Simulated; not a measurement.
Band offsets of MgSe less BeTe at a (001) junction, both in the zinc blende type (MgSe held in this type, which need not be the stable form) on the lattice of BeTe, with Be as the cation between Te and Se at both interfaces, from a 6/6 superlattice relaxed at PBE. Every level ran on that geometry; hybrids on coarser meshes.

Values marked by level come from PBE (plane waves to 420 eV, PAW); HSE06 (plane waves to 420 eV, PAW). Geometries and values that name no level are of the first. Spin–orbit coupling is left out; with elements this heavy it can move edges by tenths of an eV. Its k-point mesh 6×6×1, Fermi–Dirac width 0.01 eV. HSE06 ran on meshes of its own (5×5×4, 5×5×3, 4×4×1); its edges and gaps are taken over the mesh and over extra points off it, mostly where PBE has its edges.

| level | valence offset (eV) | conduction offset (eV) | alignment |
|---|---|---|---|
| PBE | -1.26 | – | – |
| HSE06 edges, PBE line-up | ? | ? | ? |
| HSE06 | ? | ? | – |

**Question.** Some entries are withheld; supply them.

**Answer.** 
- HSE06 edges, PBE line-up, valence offset (eV): -1.45
- HSE06 edges, PBE line-up, conduction offset (eV): -0.68
- HSE06 edges, PBE line-up, alignment: type II
- HSE06, valence offset (eV): -1.48
- HSE06, conduction offset (eV): -0.71

Against the last row, PBE's valence offset differs by +0.22 eV (PBE less that row).
